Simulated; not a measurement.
Base system: CsSnBr3 in the cubic perovskite structure (space group Pm-3m, No. 221; a = 5.896 Å). Axes: x, y, z lie along the cube axes.

Modification: uniaxial strain ε_xx = +5.41 %, all other strain components held at zero, atoms relaxed at fixed cell.

Levels (PAW, earlier PAW set): PBE (420 eV, no spin-orbit coupling); HSE06 (420 eV, scalar-relativistic without spin-orbit coupling); PBE+SOC (420 eV, spin-orbit coupling included).

At the geometry relaxed with PBE, these levels gave the following band gaps, in shuffled order: (a) 1.16 eV, (b) 0.69 eV, (c) 0.47 eV.

Problem. Match each gap to its level.

Solution. (a) HSE06; (b) PBE; (c) PBE+SOC.

Single points use the geometry relaxed with PBE. HSE06 gaps are upper bounds (no full band path). Differences between runs with and without spin-orbit coupling are approximate. Whether these cells are dynamically stable was not tested. Many cubic perovskites are stable only at high temperature; tilts and polar distortions were not tested.
